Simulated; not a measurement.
We consider spinel CdAl2O4, described by revPBE (PAW).

Settings: plane-wave cutoff 520 eV, 8×8×8 k mesh, Fermi–Dirac smearing 0.01 eV, scalar-relativistic PAW data made under PBE.

Pressure at four volumes; x = ln(V/11.039 Å³). One pressure is withheld.

| V (Å³/atom) | x | P (GPa) |
|---|---|---|
| 10.598 | -0.0408 | 7.32 |
| 11.039 | 0.0000 | -0.01 |
| 11.260 | 0.0198 | -3.13 |
| 11.481 | 0.0393 | ? |

Problem. Pass a parabola P(x) through the three rows shown, estimate the bulk modulus and its pressure derivative near zero pressure, and predict the withheld pressure.

Solution. Slopes between the rows: (-0.01 − (7.32))/(0.0000 − (-0.0408)) = -179.66 and (-3.13 − (-0.01))/(0.0198 − (0.0000)) = -157.58 GPa. Their difference over the span 0.0606 is c = 22.08/0.0606 = 364.4 GPa, so P(x) = 7.32 + (-179.66)(x − (-0.0408)) + 364.4 (x − (-0.0408))(x − (0.0000)). At the middle row B = −dP/dx = −[-179.66 + 364.4 × 0.0408] = 164.8 GPa, and B′ = dB/dP = 2c/B = 4.4. At x = 0.0393 the parabola gives -5.92 GPa; the run gives -5.94 GPa. The Birch–Murnaghan fit to the energies at all volumes has B0 = 165 GPa and B′ = 4.3.

Note: the volume lies 6 % above that of the published cell.
